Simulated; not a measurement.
## Pressure series in TlBr

Base system: TlBr in the rock salt structure (space group Fm-3m, No. 225; a = 6.560 Å; a cell from a computed database, its experimental status unchecked).

Cell and atoms are relaxed at each pressure.

Computed with PBEsol (PAW, no spin-orbit coupling), earlier PAW set.

Notes on the quantities. enthalpy: H = E + PV relative to the base's energy; hole mass: principal values; electron mass: principal values.

```csv
variant,enthalpy,band gap,hole mass,electron mass,lattice parameter a
base,–,1.84 eV,"0.34, 0.34, 0.39 mₑ (at L)","0.27, 0.30, 0.30 mₑ (at L)",6.560 Å
pressure −2 GPa,-0.47 eV/atom,2.30 eV,"0.45, 0.45, 0.59 mₑ (at L)",0.34 mₑ (at L),6.857 Å
pressure −1 GPa,-0.23 eV/atom,2.05 eV,"0.38, 0.38, 0.46 mₑ (at L)",0.31 mₑ (at L),6.680 Å
pressure 0.9 GPa,+0.19 eV/atom,1.68 eV,"0.31, 0.31, 0.34 mₑ (at L)","0.25, 0.29, 0.29 mₑ (at L)",6.475 Å
pressure 2.1 GPa,+0.44 eV/atom,1.48 eV,"0.28, 0.28, 0.30 mₑ (at L)","0.23, 0.28, 0.28 mₑ (at L)",6.382 Å
pressure 4.5 GPa,+0.91 eV/atom,1.15 eV,"0.23, 0.24, 0.24 mₑ (at L)","0.19, 0.26, 0.26 mₑ (at L)",6.244 Å
pressure 9 GPa,+1.73 eV/atom,0.64 eV,"0.13, 0.19, 0.19 mₑ (at L)","0.12, 0.24, 0.24 mₑ (at L)",6.060 Å
pressure 15 GPa,+2.72 eV/atom,0.08 eV,–,–,5.891 Å
```

With Tl present, leaving out spin-orbit coupling can change the band edges. Load acts through the strain it causes; cell and atoms are relaxed under it. Masses are band curvatures over ±0.01 Å⁻¹ around the edge. Whether these cells are dynamically stable was not tested. Competing high-pressure phases were not computed. This is not the structure that TlBr has at room temperature and ambient pressure. The zero or small gap of TlBr under pressure 15 GPa can change with the level of theory.
